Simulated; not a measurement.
**HfO2, response to strain**

The reference is HfO₂ (space group Pca2_1, No. 29; a = 5.228 Å, b = 5.017 Å, c = 5.042 Å). Axes: x, y, z lie along a, b, c of the conventional cell.

Strains are applied to the cell and any free atomic positions relax; under biaxial strain the out-of-plane vector relaxes too.

Method: PBEsol, PAW, cutoff 420 eV, without spin-orbit coupling.

```json
[
 {"change": "base", "gap character": "indirect, Γ → k = (0.200, -1/2, 0.400) in the run's primitive reciprocal basis", "smallest direct gap": "4.56 eV", "width of the top valence band": "0.83 eV", "band gap": "4.36 eV"},
 {"change": "biaxial strain −2.42 %, plane normal [001], relaxed out of plane", "gap character": "indirect, Γ → Y", "smallest direct gap": "4.39 eV", "width of the top valence band": "0.86 eV", "band gap": "4.35 eV"},
 {"change": "biaxial strain +0.21 %, plane normal [001], relaxed out of plane", "gap character": "indirect, Γ → k = (0.200, -1/2, 0.400) in the reference's primitive reciprocal basis", "smallest direct gap": "4.57 eV", "width of the top valence band": "0.83 eV", "band gap": "4.36 eV"},
 {"change": "isotropic strain −4.59 %", "gap character": "direct at Y", "smallest direct gap": "–", "width of the top valence band": "0.90 eV", "band gap": "4.59 eV"},
 {"change": "tensor shear ε_xy = +2.63 %", "gap character": "indirect, Y₂–Γ (80 % along) → k = (0.200, -1/2, 0.400) in the run's primitive reciprocal basis", "smallest direct gap": "…", "width of the top valence band": "–", "band gap": "…"}
]
```

### Question
Some entries are withheld; estimate them.

### Answer

- tensor shear ε_xy = +2.63 %, smallest direct gap: 4.54 eV
- tensor shear ε_xy = +2.63 %, band gap: 4.32 eV

With Hf present, leaving out spin-orbit coupling can change the band edges. Stability against distortions was not tested. This is not the structure that HfO2 has at room temperature and ambient pressure. Labels are those of the standard path for the cell's own space group.
